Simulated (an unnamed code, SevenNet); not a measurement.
**Rutile ZnF₂: properties by level of theory**

Reference values: lattice constant a 4.704 Å (measured, room temperature, no zero-point or thermal correction; as tabulated in Kurzydłowski et al. (2020), arXiv:1912.01850); lattice parameter c 3.134 Å (measured, room temperature, not corrected to a static lattice; as tabulated in Kurzydłowski et al. (2020), arXiv:1912.01850).

```
level (code)         lattice constant a (Å)  c axis length (Å)
-------------------  ----------------------  -----------------
SevenNet-0                            4.799              3.187
SevenNet-l3i5                         4.797              3.188
PBE-D3(BJ) (unnamed code)                       ?              3.170
rVV10 (unnamed code)                        4.764              3.187
```

Q: Complete the blanks.

A: 
- PBE-D3(BJ) (unnamed code), lattice constant a (Å): 4.758

Differences from the reference values (errors of the level alone only where the reference is corrected to a static lattice):

```json
[
 {"level": "SevenNet-0", "lattice constant a (%)": "+2.02", "lattice parameter c (%)": "+1.69"},
 {"level": "SevenNet-l3i5", "lattice constant a (%)": "+1.98", "lattice parameter c (%)": "+1.72"},
 {"level": "PBE-D3(BJ)", "lattice constant a (%)": "+1.15", "lattice parameter c (%)": "+1.15"},
 {"level": "rVV10", "lattice constant a (%)": "+1.28", "lattice parameter c (%)": "+1.69"}
]
```

Nearest: lattice constant a, not ranked (reference at room or unstated temperature); lattice parameter c, not ranked (reference at room or unstated temperature).

Machine-learned potentials (SevenNet-0, SevenNet-l3i5) are trained on DFT data: a solid inside that data is no test of them.

The unnamed code's density-functional and Hartree–Fock values are scalar-relativistic unless marked +SOC, with PAW data made under PBE.

Differences are worked out from the printed values.

The computed numbers hold no vibrational or temperature effects.
